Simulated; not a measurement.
Inside the gap of an insulator the Bloch states are evanescent, with a wavenumber k + iκ along the transport direction.

Input:

```xyz
3
Lattice="4.5574 0.0000 0.0000 -2.2787 3.9468 0.0000 0.0000 0.0000 6.9790" Properties=species:S:1:pos:R:3 pbc="T T T"
Pb     0.0000     0.0000     0.0000
I      2.2787     1.3156     5.0889
I      0.0000     2.6312     1.8901
```

The cell was relaxed by PBE-D3(BJ); by r2SCAN it stands under a pressure of 0.7 GPa.

Transport runs along the normal of the first two printed cell vectors, the (001) plane of the conventional cell.

The gap is the functional's own. No spin-orbit coupling. Mid-gap values are those at the computed energy nearest the middle.

**Question.** Predict the band gap and the smallest decay constant κ at mid-gap from the program with r2SCAN.

**Answer.** Gap 2.58 eV on a 12×12×6 mesh; κ = 0.278 1/Å, at (0.500, 0.000) of the in-plane reciprocal vectors. At the zone centre the slowest state has κ = 0.34 1/Å.
